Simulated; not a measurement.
B on the Si site + C vacancy (B_Si+V_C) in 4H silicon carbide: one set of geometries, relaxed with PBE, evaluated (PAW, plane waves to 420 eV, 500 eV under r2SCAN) with PBE, r2SCAN.

Cell and caveats: 96-site cell; 2×2×2 shifted k-points; start: the Si(k) site; C(h) 1.89 Å away; charged states image-corrected; finite-size errors of tenths of an eV; relaxed from one start, so a lower configuration may exist; flagged in the runs: a host whose relaxation on this sampling wasn't shown to rest.

```tsv
quantity	PBE	r2SCAN
host gap (eV)	2.23	2.59
ε(+1/0) above the VBM (eV)	1.59	1.74
neutral formation energy against alpha boron, graphite, silicon (eV)	4.23	4.88
largest moment on one atom at charge 0 (μB)	0.09	0.11
```

PBE narrows the gap by 0.36 eV against r2SCAN, the highest level run, and puts the levels 0.15 eV lower above the valence-band maximum on average.

The program is an electronic-structure code.
